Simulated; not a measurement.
The reference is BeSe in the zinc blende structure (space group F-43m, No. 216; a = 5.162 Å).

Method: r2SCAN/PAW, no SOC.

Strains are applied to the cell and any free atomic positions relax.

One change was made to it. Results:

```csv
quantity,base,after
band gap,3.12 eV,3.16 eV
smallest direct gap,5.04 eV,4.89 eV
pressure,0.00 GPa,-1.40 GPa
```

Q: Which of these changes matches the shifts?
A. isotropic strain −0.91 %
B. isotropic strain −1.99 %
C. isotropic strain +5.35 %
D. isotropic strain +0.61 %

A: D, isotropic strain +0.61 %. For comparison, the band gap in the other runs: isotropic strain −1.99 % gives 2.99 eV; isotropic strain −0.91 % gives 3.07 eV; isotropic strain +5.35 % gives 3.39 eV.

Whether these cells are dynamically stable was not tested.
